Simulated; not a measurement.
TaS2 under a change: S → Si

Take TaS2 in the CdI2 type structure (space group P-3m1, No. 164; a = 3.275 Å, c = 5.588 Å; layered, stacked along the Cartesian z axis) as the base.

One thing is altered: every S is replaced by Si; the structure is relaxed again.

Calculations: Kohn–Sham DFT with the PBEsol-D3(BJ) functional, run with PAW and 420 eV plane waves, spin-orbit coupling left out, earlier PAW set. Γ-centred 18×18×8 mesh, Fermi–Dirac width 0.05 eV, for the changed cell.

```json
{
 "volume_per_atom": "14.61 Å³ (base 17.30 Å³)",
 "density": "8.98 g/cm³ (base 7.84 g/cm³)",
 "lattice_parameter_a": "288.3 pm (base 327.5 pm)",
 "c/a ratio": "2.112 (base 1.706)",
 "space_group": "P-3m1 (No. 164) (base P-3m1 (No. 164))",
 "shortest_interatomic_distance": "255.5 pm, Si–Si (base 244.5 pm, Ta–S)",
 "band_gap": "zero (base zero)"
}
```

No phonon test of stability was made. The three-atom cell of TaS2 leaves out the charge-density wave that this polytype (1T) forms, so its zero gap holds for the undistorted structure only; the real low-temperature phase is insulating. As relaxed here, TaSi2 is a hypothetical phase, not in the database extracts checked. The final runs are not spin-polarised. An odd electron count without spin: TaSi2 and TaS2. TaSi2 changed shape or symmetry markedly on relaxing and may have left the parent's structure type. The program warned that a D3 coordination switch lies within reach, so dispersion energies are less smooth here.
